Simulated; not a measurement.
We consider GaAsO4 (P3₁21, No. 152), described by r²SCAN (plane waves, PAW).

Numerical settings: plane-wave cutoff 560 eV, 12×12×4 k mesh (along the axes of the cell as run), Fermi–Dirac smearing 0.01 eV, scalar-relativistic PAW data made under PBE.

Cell (relaxed at this level):

```cif
data_As3Ga3O12
_chemical_formula_sum 'Ga3 As3 O12'
_space_group_name_H-M_alt 'P3121'
_space_group_IT_number 152
_space_group_name_Hall 'P 31 2"'
_cell_length_a 4.99853
_cell_length_b 4.99853
_cell_length_c 11.43902
_cell_angle_alpha 90.000
_cell_angle_beta 90.000
_cell_angle_gamma 120.000
loop_
_atom_site_label
_atom_site_type_symbol
_atom_site_symmetry_multiplicity
_atom_site_Wyckoff_symbol
_atom_site_fract_x
_atom_site_fract_y
_atom_site_fract_z
_atom_site_occupancy
Ga1 Ga 3 a 0.54896 0.54896 0.00000 1
As1 As 3 b 0.55085 0.55085 0.50000 1
O1 O 6 c 0.08007 0.68248 0.28356 1
O2 O 6 c 0.29566 0.39701 0.12828 1
```

**Question.** What does this level give for the bulk modulus, band gap, smallest direct gap on the k points sampled and pressure derivative B′ of the bulk modulus?

**Answer.** 
bulk modulus: 36.5 GPa
band gap: 4.14 eV (indirect)
smallest direct gap on the k points sampled: 4.20 eV
pressure derivative B′ of the bulk modulus: 3.7

Note: the relaxation could not lower the start's symmetry, so the cell can be a saddle point above a distorted one; the bulk modulus comes from volumes at which shape and atoms were relaxed.

Spin–orbit coupling is not included.

Static lattice: no zero-point or thermal effects.

The program is an electronic-structure code.
